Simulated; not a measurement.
Start of a relaxation of fcc Al (0 0 1) on cubic CsPbBr3 (0 0 1) (film strained to the substrate, faces as cut), prepared with a machine-learned potential:

```yaml
crystal:
  lattice:
    - [6.00000, 0.00000, -0.00847]
    - [0.00000, 6.00000, 0.00032]
    - [-0.03803, 1.00144, 26.98435]
  atoms:
    - { symbol: Cs, position: [0.02020, 0.98924, 0.06762] }
    - { symbol: Br, position: [0.41654, 0.44226, 0.03930] }
    - { symbol: Cs, position: [0.99971, 0.95096, 0.26994] }
    - { symbol: Pb, position: [0.49973, 0.47346, 0.15543] }
    - { symbol: Br, position: [0.99865, 0.48762, 0.15173] }
    - { symbol: Br, position: [0.51577, 0.97407, 0.15101] }
    - { symbol: Br, position: [0.49996, 0.45480, 0.26994] }
    - { symbol: Cs, position: [0.99984, 0.94214, 0.47229] }
    - { symbol: Pb, position: [0.50038, 0.43546, 0.38444] }
    - { symbol: Br, position: [0.00061, 0.45088, 0.38890] }
    - { symbol: Br, position: [0.48705, 0.93385, 0.38809] }
    - { symbol: Br, position: [0.55197, 0.33309, 0.50059] }
    - { symbol: Al, position: [0.81228, 0.46610, 0.66472] }
    - { symbol: Al, position: [0.34816, 0.46423, 0.66586] }
    - { symbol: Al, position: [0.81752, 0.98703, 0.66413] }
    - { symbol: Al, position: [0.34302, 0.98949, 0.66568] }
    - { symbol: Al, position: [0.57471, 0.74747, 0.59762] }
    - { symbol: Al, position: [0.08095, 0.73363, 0.60474] }
    - { symbol: Al, position: [0.57613, 0.23885, 0.59040] }
    - { symbol: Al, position: [0.07844, 0.24100, 0.60040] }
    - { symbol: Al, position: [0.84027, 0.46228, 0.80483] }
    - { symbol: Al, position: [0.32339, 0.45757, 0.79947] }
    - { symbol: Al, position: [0.83604, 0.94762, 0.81156] }
    - { symbol: Al, position: [0.32995, 0.94791, 0.80625] }
    - { symbol: Al, position: [0.58692, 0.71819, 0.73497] }
    - { symbol: Al, position: [0.08021, 0.71529, 0.72829] }
    - { symbol: Al, position: [0.59252, 0.20172, 0.74064] }
    - { symbol: Al, position: [0.07636, 0.20899, 0.73353] }
    - { symbol: Al, position: [0.84757, 0.42861, 0.94200] }
    - { symbol: Al, position: [0.33780, 0.42616, 0.94950] }
    - { symbol: Al, position: [0.83496, 0.93204, 0.93514] }
    - { symbol: Al, position: [0.34211, 0.93546, 0.93960] }
    - { symbol: Al, position: [0.57499, 0.67321, 0.87519] }
    - { symbol: Al, position: [0.10041, 0.67814, 0.87575] }
    - { symbol: Al, position: [0.57689, 0.20880, 0.87380] }
    - { symbol: Al, position: [0.09801, 0.20277, 0.87424] }
```

Computed with PBE (plane waves to 420 eV, PAW). Spin–orbit coupling is left out; the runs are not spin-polarised. Its k-point mesh 5×5×1, Fermi–Dirac width 0.05 eV.

Held fixed: cell quantities a, b, gamma; free forces relaxed under 0.04 eV/Å.

Q: What does it relax into, and how much energy is released?

A: The energy falls by 0.703 eV, and the end has space group P1.

```yaml
crystal:
  lattice:
    - [5.99854, 0.00061, -0.13258]
    - [0.00069, 5.99971, 0.05906]
    - [-0.59466, 1.26553, 28.00772]
  atoms:
    - { symbol: Cs, position: [0.98613, 0.98499, 0.07756] }
    - { symbol: Br, position: [0.41844, 0.46740, 0.05408] }
    - { symbol: Cs, position: [0.98419, 0.90987, 0.26977] }
    - { symbol: Pb, position: [0.47539, 0.45190, 0.16079] }
    - { symbol: Br, position: [0.97771, 0.45713, 0.16643] }
    - { symbol: Br, position: [0.49113, 0.95139, 0.16547] }
    - { symbol: Br, position: [0.49503, 0.42443, 0.27030] }
    - { symbol: Cs, position: [0.02914, 0.90992, 0.46242] }
    - { symbol: Pb, position: [0.51503, 0.39926, 0.37910] }
    - { symbol: Br, position: [0.01385, 0.41806, 0.37510] }
    - { symbol: Br, position: [0.51277, 0.90224, 0.37345] }
    - { symbol: Br, position: [0.54163, 0.32810, 0.48655] }
    - { symbol: Al, position: [0.81204, 0.49130, 0.66603] }
    - { symbol: Al, position: [0.31819, 0.49156, 0.66722] }
    - { symbol: Al, position: [0.81363, 0.99985, 0.66685] }
    - { symbol: Al, position: [0.31698, 0.99882, 0.66802] }
    - { symbol: Al, position: [0.54931, 0.76806, 0.59808] }
    - { symbol: Al, position: [0.05430, 0.76270, 0.59990] }
    - { symbol: Al, position: [0.54863, 0.26323, 0.59157] }
    - { symbol: Al, position: [0.05500, 0.26140, 0.59751] }
    - { symbol: Al, position: [0.84248, 0.46470, 0.80355] }
    - { symbol: Al, position: [0.34227, 0.46426, 0.80298] }
    - { symbol: Al, position: [0.84237, 0.95702, 0.80382] }
    - { symbol: Al, position: [0.34221, 0.95744, 0.80276] }
    - { symbol: Al, position: [0.58071, 0.72739, 0.73613] }
    - { symbol: Al, position: [0.07688, 0.72699, 0.73559] }
    - { symbol: Al, position: [0.58086, 0.22795, 0.73719] }
    - { symbol: Al, position: [0.07708, 0.22847, 0.73723] }
    - { symbol: Al, position: [0.87227, 0.42135, 0.94172] }
    - { symbol: Al, position: [0.37098, 0.42088, 0.94720] }
    - { symbol: Al, position: [0.86934, 0.93108, 0.94018] }
    - { symbol: Al, position: [0.36940, 0.93664, 0.94232] }
    - { symbol: Al, position: [0.60255, 0.69130, 0.87412] }
    - { symbol: Al, position: [0.11049, 0.69201, 0.87387] }
    - { symbol: Al, position: [0.60367, 0.19596, 0.87147] }
    - { symbol: Al, position: [0.10795, 0.19533, 0.87125] }
```
